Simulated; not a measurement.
Base system: ZrN in the rock salt structure (space group Fm-3m, No. 225; a = 4.586 Å; relaxed with 0.1 eV smearing). Axes: x, y, z lie along the cube axes.

Method: plane-wave PAW DFT at the r2SCAN level (unnamed code 500 eV), no spin-orbit coupling.

Before the change:

The pressure is 0.0 GPa and the shortest interatomic distance comes out as 2.293 Å.

Modification: uniaxial strain ε_yy = −0.16 %, all other strain components held at zero; the atoms relax in the strained cell.

Task: Predict the new pressure, shortest interatomic distance and energy relative to the base.

Result: The pressure (mean of the normal stresses, compression positive) goes from zero to 0.4 GPa; the shortest interatomic distance decreases by 0.0037 Å (2.293 Å → 2.290 Å); the energy stays essentially unchanged.

No phonon test of stability was made. The final runs are not spin-polarised. An odd electron count without spin: ZrN.
